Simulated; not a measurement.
Start from PbTiO$_{3}$ (space group P4mm, No. 99; a = 3.860 Å, c = 4.260 Å).

The other end (x = 1) is TiCO3 (space group P4mm, No. 99; a hypothetical phase, not in the database extracts checked): 11.84 Å³/atom, gap 0.78 eV; this end may not be an ambient phase.

Computed with PBEsol (PAW; 420 eV plane waves; spin-orbit coupling left out).

For the base:

| Item | Value |
|---|---|
| Band gap | 1.70 eV |
| Shortest interatomic distance | 3.329 bohr |

Now apply this change: C replaces 50.0 % of the Pb, ordered in a cell of 10 atoms (starting symmetry P4mm) and fully relaxed.

Starting cell:

```
CELL_PARAMETERS angstrom
      0.00000     0.00000    -4.21165
     -3.81653    -3.81653     0.00000
     -3.81653     3.81653     0.00000
ATOMIC_POSITIONS crystal
  Ti 0.53413 0.50000 0.00000
  Ti 0.53413 0.00000 0.50000
  Pb 0.99401 0.00000 0.00000
  C  0.99401 0.50000 0.50000
  O  0.12064 0.50000 0.00000
  O  0.12064 0.00000 0.50000
  O  0.62261 0.75000 0.75000
  O  0.62261 0.25000 0.25000
  O  0.62261 0.75000 0.25000
  O  0.62261 0.25000 0.75000
```

Estimate the effect on the deviation of the volume from the linear, band gap and shortest interatomic distance.

The deviation of the volume from the linear (Vegard-type) interpolation amounts to +9.0 %; the band gap falls by 0.93 eV, from 1.70 eV to 0.77 eV; the shortest interatomic distance drops by 0.103 bohr, from 3.329 bohr to 3.226 bohr.

These are small ordered cells, not random alloys; other orderings at the same x differ. With Pb present, leaving out spin-orbit coupling can change the band edges. Stability against distortions was not tested. The final runs are not spin-polarised. Under x(C) = 0.5, 10 atoms, P4mm the cell changed shape so far that it is another structure.
